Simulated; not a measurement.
Energy from pressure between two volumes: LaB₆ (P4mm, 7 atoms in the cell)

```xyz
7
Lattice="4.1475 0.0000 0.0000 0.0000 4.1475 0.0000 0.0000 0.0000 4.1475" Properties=species:S:1:pos:R:3 pbc="T T T"
La     0.0000     0.0000     0.0500
B      3.3222     2.0738     2.0738
B      2.0738     0.8254     2.0738
B      2.0738     3.3222     2.0738
B      0.8254     2.0738     2.0738
B      2.0738     2.0738     3.3222
B      2.0738     2.0738     0.8254
```

Method: PBE (plane waves, PAW).

Settings: basis.ecutwfc = 1010 eV; kpoints.mp_grid.grid = 8 8 8; hamiltonian.xc = pbe; hamiltonian.pseudopotentials = {kind: paw} (the program's default PAW files); scf.occupations.method = fermi_dirac; scf.occupations.width = 0.1 eV. This cutoff ends a ladder whose last two steps agree within 1 meV/atom.

The second cell is the first with its lattice scaled by 0.98, at the same fractional positions.

The starting cell has typed, rounded lattice constants, without a prior relaxation at this level. Its lattice was rescaled by up to half a per cent. One atom was moved a little off its site on purpose. The program's pressure includes its estimate of the finite-basis (Pulay) stress.

| cell | volume (Å³/atom) | pressure (GPa) | F less the first cell's (meV/atom) |
|---|---|---|---|
| first | 10.1922 | 0.83 | 0.00 |
| second | 9.5928 | 12.99 | ? |

Task: Estimate the energy of the second cell from the pressures, and the bulk modulus between the two volumes.

Result: With P = −dF/dV, the trapezoid gives ΔF ≈ −(P₁ + P₂)/2 · ΔV = −(6.910 GPa) · (-0.5994 Å³) = 25.85 meV/atom (1 eV/Å³ = 160.22 GPa). The modulus at fixed fractional positions is B = −ΔP/Δln V = 201 GPa, a mean over the interval; zero pressure lies outside it, so this is not the modulus at equilibrium. P(V) is curved, so the trapezoid lies high by about |ΔV|³·B·(1 + B′)/(12·V̄²) = 1.15 meV/atom for an assumed B′ = 4, which leaves 24.70 meV/atom. The runs gave 24.81 meV/atom, a miss of 0.11 meV/atom. Cases were kept where this miss is small, so the page shows the method and is no test of it.

Left out of this page: 15 runs of the series outside the window shown, repeating another row's setting, or not comparable.

Keys are those of the program.
